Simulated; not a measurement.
# MgTe: strain along the normal

MgTe (zinc blende, F-43m, 32.280 Å³/atom at rest) under an equal strain ε in the (001) plane with the normal axis free, as in a coherent film. LDA in a plane-wave DFT program (PAW, default set), 420 eV, 9×9×9 Γ-centred mesh, Fermi-Dirac smearing 0.05 eV; ions are relaxed within the symmetry of each cell.

Here s stands for strain and y for normal strain.

| strain (%) | normal strain (%) |
|---|---|
| -1.50 | 2.06 |
| -1.00 | 1.39 |
| -0.50 | 0.71 |
| 0.00 | 0.00 |
| 0.50 | -0.69 |
| 1.00 | -1.41 |
| 1.50 | -2.14 |
| 3.00 | ? |

Task: Fit y against s with a straight line, and predict the withheld value at s = 3.00.

Result: Means: s 0, y -0.011. About the means, the sum of products is -9.8000 and the sum of squares of s is 7.0000; the slope is their ratio. Least squares gives y = -0.011 - 1.4000·s. Residuals (row less fit): -0.029, 0.001, 0.021, 0.011, 0.021, 0.001, -0.029; standard error 0.023 (degrees of freedom: 5). The slope, -1.40 ± 0.01, is the elastic response of the normal axis, −2C12/C11 for this plane. At the withheld row, y = -0.011 - 1.4000 × 3.0 = -4.211%. The calculation gives -4.44%, 0.229% below the prediction (3.5 % of the range of y once this row is included). The row lies outside the fitted rows, so this is an extrapolation. From the scatter of the fitted rows alone, a prediction at this place has a standard error of 0.036%, so the miss is 6.4 times that.

One order more, fitted to all 13 runs of the series, follows each to about 0.01, so the miss is the next term of a smooth law. MgTe stands in this structure, whereas wurtzite is the usual form. Rows are the converged runs of the series near zero and its far end; series whose fitted rows scatter by over a few per cent of the range, as at a crossing or softening among them, aren't shown in this form. Most that stay on the fit to the last digits aren't either.
